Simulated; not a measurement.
## TiN, response to strain

Base system: TiN in the rock salt structure (space group Fm-3m, No. 225; a = 4.2476 Å; relaxed with 0.1 eV smearing). Axes: x, y, z lie along the cube axes.

Strains are applied to the cell and any free atomic positions relax; under biaxial strain the out-of-plane vector relaxes too.

Levels (PAW): PBE (420 eV, no SOC); r2SCAN (500 eV, no SOC).

The base cell above is that of PBE; each level relaxes its own structures.

Notes on the quantities. energy relative to the base: free energy F.

```json
[
 {"case": "biaxial strain −4.72 %, plane normal [001], relaxed out of plane", "energy relative to the base, PBE": "+105 meV/atom", "energy relative to the base, r2SCAN": "+110 meV/atom"},
 {"case": "biaxial strain −4.61 %, plane normal [001], relaxed out of plane", "energy relative to the base, PBE": "+99 meV/atom", "energy relative to the base, r2SCAN": "+105 meV/atom"},
 {"case": "biaxial strain +1.20 %, plane normal [001], relaxed out of plane", "energy relative to the base, PBE": "+5.3 meV/atom", "energy relative to the base, r2SCAN": "+5.6 meV/atom"},
 {"case": "isotropic strain −5.73 %", "energy relative to the base, PBE": "+0.296 eV/atom", "energy relative to the base, r2SCAN": "+0.311 eV/atom"},
 {"case": "isotropic strain −3.83 %", "energy relative to the base, PBE": "+124 meV/atom", "energy relative to the base, r2SCAN": "+131 meV/atom"},
 {"case": "isotropic strain −0.89 %", "energy relative to the base, PBE": "+6.1 meV/atom", "energy relative to the base, r2SCAN": "+6.4 meV/atom"},
 {"case": "isotropic strain +1.28 %", "energy relative to the base, PBE": "+12 meV/atom", "energy relative to the base, r2SCAN": "+12 meV/atom"},
 {"case": "uniaxial strain ε_xx = +2.88 %", "energy relative to the base, PBE": "+13 meV/atom", "energy relative to the base, r2SCAN": "+13 meV/atom"},
 {"case": "uniaxial strain ε_zz = +2.01 %", "energy relative to the base, PBE": "+6.4 meV/atom", "energy relative to the base, r2SCAN": "+6.8 meV/atom"},
 {"case": "tensor shear ε_xz = +0.22 %", "energy relative to the base, PBE": "+0.1 meV/atom", "energy relative to the base, r2SCAN": "+0.1 meV/atom"},
 {"case": "tensor shear ε_xz = +1.63 %", "energy relative to the base, PBE": "+5.2 meV/atom", "energy relative to the base, r2SCAN": "+5.7 meV/atom"}
]
```

The two levels differ by at most about 16 meV/atom. Near ties aside, they put the cases in the same order.

Whether these cells are dynamically stable was not tested. The final runs are not spin-polarised. An odd electron count without spin: TiN.
